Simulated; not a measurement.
The structure below was relaxed with the program, PBEsol, PAW, cutoff 420 eV, scalar-relativistic without spin-orbit coupling.

```
H
1.0
   -0.89997     0.89997     0.89997
    0.89997    -0.89997     0.89997
    0.89997     0.89997    -0.89997
H
1
Cartesian
  0.00000   0.00000   0.00000
```

### Question
Find the space group and the Wyckoff positions.

### Answer
Space group Im-3m (No. 229); a = b = c = 1.800 Å, α = β = γ = 90.00°

| atom | site | symmetry | x | y | z |
|---|---|---|---|---|---|
| H | 2a | m-3m | 0.0000 | 0.0000 | 0.0000 |

This bcc hydrogen is a hypothetical phase, made by putting H in place of Cs in bcc caesium: it was relaxed without spin polarisation in the symmetry of its start and not tested for stability. Real hydrogen at ambient pressure consists of H₂ molecules.
